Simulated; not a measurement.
Results of PBE (plane waves, PAW) for rock-salt LaS.

Settings: plane-wave cutoff 520 eV, scalar-relativistic PAW data made under PBE.

Computed at the level's own relaxed cell.

Question: Predict the equilibrium volume per atom and lattice parameter a.

Answer: 
* **equilibrium volume per atom**: 25.45 Å³/atom
* **lattice parameter a**: 5.883 Å

Note: the relaxation could not lower the start's symmetry, so the cell can be a saddle point above a distorted one.

Spin–orbit coupling is not included.

The computed numbers hold no vibrational or temperature effects.

Computing time: around 80 core-seconds (rough).

The program is an electronic-structure code.
